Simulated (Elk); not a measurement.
Worked example: self-consistent single point of HfSi2 (Cmcm, 6 atoms in the cell) in Elk.

Method of the run: Elk with PBE, all-electron FP-LAPW, Elk's shipped species files, APW+lo basis with extra local orbitals.

The change in words: lattice scaled by 0.98. Reference geometry:
```xyz
6
Lattice="1.8442 -7.3791 0.0000 1.8442 7.3791 0.0000 0.0000 0.0000 3.6902" Properties=species:S:1:pos:R:3 pbc="T T T"
Hf     1.8442    -5.8186     0.9226
Hf     1.8442     5.8186     2.7677
Si     1.8442     3.6865     0.9226
Si     1.8442    -3.6865     2.7677
Si     1.8442     0.7797     2.7677
Si     1.8442    -0.7797     0.9226
```

Reference input (self-consistent single point, DFT, PBE, all-electron FP-LAPW, Elk's shipped species files, APW+lo basis with extra local orbitals): xctype = 20; rgkmax = 7.5; stype = 0; swidth = 0.00499791 Ha; ngridk = 7 7 7; gmaxvr = 16 1/bohr; nxlo = 2; lorbcnd = true; rmtscf = 0.97; lmaxi = 3. This run's input differs from it in these lines:

```diff
@@ -34,5 +34,5 @@
 avec
-    1.8441770000   -7.3791190000    0.0000000000
-    1.8441770000    7.3791190000    0.0000000000
-    0.0000000000    0.0000000000    3.6902040000
+    1.8072930000   -7.2315370000    0.0000000000
+    1.8072930000    7.2315370000    0.0000000000
+    0.0000000000    0.0000000000    3.6164000000
```

Output (repeated stretches shortened):

```
│ Self-consistent loop started │
│ Loop number : 1 │
 total energy                :     -31349.8157436
│ Loop number : 2 │
 total energy                :     -31350.5772586
RMS change in Kohn-Sham potential (target) :   0.4145280814     (  0.1000000000E-05)
Absolute change in total energy (target)   :   0.7615149836     (  0.1000000000E-03)
│ Loop number : 3 │
 total energy                :     -31349.4534271
RMS change in Kohn-Sham potential (target) :   0.3974113536     (  0.1000000000E-05)
Absolute change in total energy (target)   :   0.9334527511     (  0.1000000000E-03)
│ Loop number : 4 │
   [... lines left out ...]
Absolute change in total energy (target)   :   0.5099080736E-03 (  0.1000000000E-03)
│ Loop number : 14 │
 total energy                :     -31356.3194644
RMS change in Kohn-Sham potential (target) :   0.2041688408E-06 (  0.1000000000E-05)
Absolute change in total energy (target)   :   0.2716569870E-03 (  0.1000000000E-03)
│ Loop number : 15 │
 total energy                :     -31356.3194498
RMS change in Kohn-Sham potential (target) :   0.1307792514E-06 (  0.1000000000E-05)
Absolute change in total energy (target)   :   0.5334508023E-04 (  0.1000000000E-03)
Convergence targets achieved

│ Loop number : 16 │

Energies :
 Fermi                       :     0.402172005711
 total energy                :     -31356.3194655

Density of states at Fermi energy :    29.43735920
 (states/Hartree/unit cell)

Estimated indirect band gap :   0.1360314014E-02
 from k-point     10 to k-point      1
Estimated direct band gap   :   0.6765048928E-02
 at k-point     25

Charges :
 core                        :    132.0000000
 valence                     :    68.00000000
 interstitial                :    10.34943516
 muffin-tins (core leakage)
  species :    1 (Hf)
   atom    1                 :    70.52112203     (  0.6415577616E-06)
   atom    2                 :    70.52112203     (  0.6415577616E-06)
  species :    2 (Si)
   atom    1                 :    12.09397342     (  0.1869850485E-02)
   atom    2                 :    12.09397342     (  0.1869850485E-02)
   atom    3                 :    12.21018696     (  0.1915030845E-02)
   atom    4                 :    12.21018696     (  0.1915030845E-02)
 total in muffin-tins        :    189.6505648
 total calculated charge     :    199.9758075
 total charge                :    200.0000000
 error                       :   0.2419249711E-01

│ Self-consistent loop stopped │
```

The run converged in 16 iterations. The count includes the last loop, which Elk runs after its targets are met. Against the reference run the total energy rises by 15.7 meV/atom.

The starting cell comes from a database of computed structures (which also holds hypothetical and non-ambient phases and stackings), without a prior relaxation at this level. Its lattice was rescaled by a random factor within 2.5 % of one. For this run, on top of that: lattice scaled by 0.98. Spin-orbit coupling is off. Values depend on the basis (sphere radii, cutoffs, local orbitals), which need not be converged. The log's line on a gap gives a spacing of levels on this mesh, which the program prints for metals too.

Cost on one core of a shared machine: roughly 4 min.
